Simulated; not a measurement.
The parent structure is a hypothetical metallic form of B at zero pressure (space group Cmce, No. 64; a = 2.9254 Å, b = 5.3063 Å, c = 3.2489 Å), not the stable boron built of B₁₂ icosahedra. Axes: x, y, z lie along a, b, c of the conventional cell.

The values are results of PBEsol (PAW; 420 eV plane waves; without spin-orbit coupling), not measurements.

Before the change:

```
Item        Value
--------  -------
Pressure  0.0 GPa
```

One thing is altered: uniaxial strain ε_xx = +1.34 %, all other strain components held at zero, atoms relaxed at fixed cell.

Task: Predict the new pressure, largest internal atomic displacement and energy relative to the base.

Result: The pressure goes from zero to -3.5 GPa; the largest internal atomic displacement amounts to 0.001 Å; the energy goes up by 2.0 meV/atom.

For a metal this mesh is rough: anisotropic stresses are uncertain by several tenths of a GPa, and small strain energies follow. Relaxations keep the symmetry of their start, so a distortion to a lower symmetry or another phase is not found.
